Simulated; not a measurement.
Consider NbN in the rock salt structure (space group Fm-3m, No. 225).

```yaml
crystal:
  lattice:
    - [0.00000, 2.20563, 2.20563]
    - [2.20563, 0.00000, 2.20563]
    - [2.20563, 2.20563, 0.00000]
  atoms:
    - { symbol: N, position: [0.00000, 0.00000, 0.00000] }
    - { symbol: Nb, position: [0.50000, 0.50000, 0.50000] }
```

Computed with plane-wave PAW DFT at the r2SCAN level (unnamed code 500 eV), spin-orbit coupling left out.

For the base:

Volume per atom: 10.73 Å³

Perturbation: a negative pressure, −1 GPa.

Problem. What happens to the volume per atom?

Solution. The volume per atom increases by 0.03 Å³ to 10.76 Å³.

Load acts through the strain it causes; cell and atoms are relaxed under it. Stability against distortions was not tested. The final runs are not spin-polarised.
